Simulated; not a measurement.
**CsO₂ (Cmmm, No. 65; start mp-1181502)**

The numbers are results of LDA (PAW), not measurements.

Settings: plane-wave cutoff 520 eV, 14×14×14 k mesh, Fermi–Dirac smearing 0.05 eV, spin-polarised start, scalar-relativistic PAW data made under PBE.

Cell (relaxed with PBEsol):

CsO$_{2}$ has the orthorhombic space group Cmmm (No. 65), Pearson symbol oS6. Conventional cell: a = 4.8411 Å, b = 6.4611 Å, c = 3.7841 Å, α = β = γ = 90.00°. Cs on 2b is surrounded by 12 O at 3.144–3.187 Å. O on 4j is surrounded by 1 O at 1.332 Å and 6 Cs at 3.144–3.187 Å. (Neighbours: up to the widest gap in distance over summed covalent radii, below 1.35, at either atom; cation-cation and far metal-metal contacts left out.)
(The calculation used a cell of 3 atoms; values per cell refer to that cell.)

```
Quantity                                          Result
-----------------------------------------------  -------
magnetic moment (largest site, within a sphere)  0.31 μB
```

Note: ferromagnetic order was assumed, not searched for or taken from measurement; the largest moment sits on O, and the whole cell carries 1.00 μB, one unpaired electron per O₂ unit (superoxide), of which the spheres catch only a part; cell and atoms aren't relaxed at this level (largest force 0.46 eV/Å, pressure -2.9 GPa).

Moments are spin moments.

Spin–orbit coupling is not included.

Computing time: roughly 70 core-seconds.

A start named mp-… is a Materials Project structure, which can be a computed phase never made.

The program is a code for electronic structure.
